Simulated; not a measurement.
Consider a periodic stack without vacuum, fcc Al (1 1 1) on zinc-blende BAs (1 1 1) (film strained to the substrate, faces as cut): substrate slab As15B15, film Al16, surface cells [[1, 1], [-2, 1]] and [[0, -2], [2, 0]], film strained by +3.0 and +3.0 %, faces B/As and Al/Al as cut (like faces can put a slab off its formula). Its start:

```xyz
46
Lattice="5.8904 0.0000 0.0043 -2.9452 5.1012 -0.0039 0.7529 0.1339 23.1056" Properties=species:S:1:pos:R:3 pbc="T T T"
As     0.8838     3.3946     1.6154
As    -2.0670     5.0754     1.6106
As     3.8102     1.6776     1.6159
As     2.8376     3.3844     4.4373
As    -0.1121     5.0853     4.4344
As    -0.1076     1.6860     4.4317
As    -1.0958     3.3847     7.2565
As     1.8486     5.0887     7.2573
As     1.8530     1.6871     7.2599
As     0.8614     3.3896    10.0483
As    -2.0855     5.0907    10.0451
As     3.8044     1.6875    10.1014
As     2.7950     3.4107    12.8865
As    -0.1547     5.0424    12.8923
As    -0.0954     1.6776    12.8853
B     -1.0830     3.3734     0.9103
B      1.8733     5.1108     0.8398
B      1.8304     1.6865     0.8596
B      0.8807     3.3886     3.7171
B     -2.0800     5.0871     3.7237
B      3.8189     1.6753     3.7196
B      2.8335     3.3873     6.5365
B     -0.1133     5.0869     6.5337
B     -0.1111     1.6854     6.5335
B     -1.1096     3.3762     9.3561
B      1.8363     5.1033     9.3574
B      1.8574     1.6899     9.3612
B      0.8512     3.3774    12.1346
B     -2.0974     5.0792    12.1302
B      3.7939     1.6752    12.2537
Al    -0.6091     4.2896    15.4080
Al     2.3256     3.9979    15.3940
Al     0.6192     1.6031    15.3934
Al     3.7334     1.5741    15.1968
Al     2.2470     2.2955    17.5786
Al    -0.7998     2.4890    17.5743
Al     0.8205     4.9766    17.6632
Al    -2.2159     4.9765    17.6016
Al     5.1846     0.8755    19.8599
Al     2.1542     0.6569    19.8847
Al     3.6450     3.3096    19.8371
Al     0.8269     3.1943    19.8112
Al    -0.6156     3.9438    21.9578
Al     2.2006     4.3102    21.9787
Al     0.7235     1.4715    22.2724
Al     3.4658     1.6882    21.9999
```

The start was prepared with a machine-learned potential, and the result is one local minimum, with the in-plane cell held and forces under 0.04 eV/Å; the film can end far from its bulk form.

The numbers are results of PBE (plane waves to 420 eV, PAW), not measurements. No spin–orbit coupling; the runs are not spin-polarised; PBE gaps are too small against experiment. Its k-point mesh 5×5×1, Fermi–Dirac width 0.05 eV.

Predict the relaxed interface.

interface area: 30.0 Å²
period: 23.53 Å
gaps between the outermost planes at the two interfaces: 2.51 and 1.96 Å
Al–As contacts across the interfaces within 1.22 times the sum of covalent radii: 3, mean 2.63 Å
Al–B contacts across the interfaces within 1.22 times the sum of covalent radii: 3, mean 2.24 Å
estimate of the barrier: withheld, since the two interfaces are unlike
slope of the mean potential energy in the substrate: +2.9 MV/cm × e
